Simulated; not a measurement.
rock-salt LiF: the defect Cu_Li

Method: PBE, PAW (plane waves to 420 eV). A 2×2×2 supercell of 64 sites was used; the energies come from a 2×2×2 shifted sampling of its zone. Site at the start: the Li site. Energies of charged states are corrected for periodic images (point charge plus alignment at distant sites). Dielectric constants: PBE linear response of the host. Host gap at this level: 8.83 eV. These values are not converged in cell size to better than tenths of an eV. The semilocal functional narrows the gap, so deep levels can fall outside it. Spin–orbit coupling is left out, and no Hubbard U is applied to the open shells. Each state is the lowest found from its start.

Formation energies E_f are given with the Fermi level at the valence-band maximum. Chemical conditions: F-rich (Δμ(Li) = -5.89 eV, Δμ(Cu) = -4.50 eV, bounded by CuF2 (P2_1/c); only phases computed here count, gases as isolated molecules at 0 K). Reference phases: Cu: fcc Cu, Li: bcc Li.

```tsv
charge	moment (μB)	point group	largest move off a lattice site (Å)	image correction with alignment (eV)	E_f, F-rich (eV)
+1	1.0	D4h	0.13	0.57	0.28
0	not spin-polarised	Oh	0.14	0.00	3.59
−1	1.0	Oh	0.28	-0.16	11.04
```

Point groups are those of the whole cell at tolerances of 0.03 and 0.1 Å ("near" where only the looser one holds); none is given for unsettled states.

Transition levels above the valence-band maximum: ε(+1/0) = 3.31 eV; ε(0/−1) = 7.45 eV. On the lower envelope of the bound states, inside the gap: (+1/0) at 3.31 eV; (0/−1) at 7.45 eV.

All states together cost about 60 core-minutes (a rough figure).
